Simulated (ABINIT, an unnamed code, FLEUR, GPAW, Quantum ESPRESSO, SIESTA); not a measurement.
# Code comparison for Ta₄N₃ (I4/mmm, 7 atoms in the cell)

Self-consistent single point.

```
Ta4N3
1.0
   -2.16794     2.16794     4.24165
    2.16794    -2.16794     4.24165
    2.16794     2.16794    -4.24165
Ta N
4 3
Direct
  0.00000   0.50000   0.50000
  0.50000   0.00000   0.50000
  0.26382   0.26382   0.00000
  0.73618   0.73618   0.00000
  0.75000   0.25000   0.50000
  0.25000   0.75000   0.50000
  0.00000   0.00000   0.00000
```

All programs got the same cell, k-point mesh and kind of occupations (in the unnamed code's words: kpoints.mp_grid.grid = 7 7 7; scf.occupations.method = gaussian; scf.occupations.width = 0.1 eV); potentials, basis and cutoffs are each program's usual ones.

| code | model | pressure (GPa) | largest force (eV/Å) | k-points | cutoff |
|---|---|---|---|---|---|
| Quantum ESPRESSO | PBEsol, GBRV 1.5 ultrasoft (PBESOL) pseudopotentials | 4.25 | 0.245 | 40 | 40 Ry |
| SIESTA | GGA PBEsol, numerical atomic orbitals DZP, PseudoDojo PBEsol standard norm-conserving potentials (rewritten from UPF to PSML) | 9.63 | 0.077 | 172 | grid 400 Ry |
| GPAW | PBEsol, GPAW PAW datasets PBEsol (made by gpaw-setup) | – | 0.266 | 40 | 950 eV |
| FLEUR | PBEsol, all-electron FLAPW (FLEUR), scalar-relativistic valence | – | 0.267 | 40 | Kmax 4.5 1/bohr |
| ABINIT | PBEsol, norm-conserving pseudopotentials (PseudoDojo nc-sr-04 PBEsol standard) | 5.41 | 0.237 | 40 | 42 Ha |
| unnamed code | PBEsol, PAW files made with PBE | 5.40 | 0.256 | 40 | 420 eV |

A dash marks a value that a program does not give, or that is left out as unsure.

The spread over the programs that give each value: pressure within 5.38 GPa; largest force within 0.190 eV/Å.

The starting cell comes from a database of computed structures (which also holds hypothetical and non-ambient phases and stackings), without a prior relaxation at this level. Its lattice was rescaled by a random factor within 2.5 % of one. On the unnamed code's run: Spin-orbit coupling is off. Spin polarisation is off; with an odd number of electrons in the cell that forces a metal, and a magnetic state may lie lower. In the base run, with a pressure of about 6 GPa the cell is away from its equilibrium volume at this level.

Why do the programs differ, and what cannot be compared?

Differences of this kind can come from the potentials, where these differ, and from what each basis and cutoff leave unconverged. The valence holds different numbers of electrons (Quantum ESPRESSO 67, SIESTA 67, GPAW 67, FLEUR 123, ABINIT 67, the unnamed code 67). The zero of total energies and Fermi levels follows the potentials and each program's conventions, so they are not compared here. SIESTA uses small atom-centred bases, whose incompleteness enters pressures, forces and empty levels differently from a plane-wave cutoff. FLEUR treats all electrons, but the usual bases taken here (sphere radii, linearisation, local orbitals, empty states) were not tested for convergence, so the values are no reference for the others. The unnamed code's pressure is given at a fixed set of plane waves, as the other plane-wave codes print theirs; with its correction for the finite basis it is 5.65 GPa (the shift of 0.25 GPa shows how far the cutoff is from converged). The pressure of GPAW is left out: its cutoff lies under the one at which its stress was checked. The programs reduce the same mesh by symmetry to different extents, which changes the work and not the result. In the pressure, Quantum ESPRESSO (by 1.15) and SIESTA (by 4.23) lie more than 1 GPa from the median of the plane-wave programs. In the largest force, SIESTA (0.077 eV/Å) lies far below the other programs (0.237 to 0.267 eV/Å).

Left out of this page: Elk (not drawn, or without a comparable value).

Keys are those of the unnamed code.
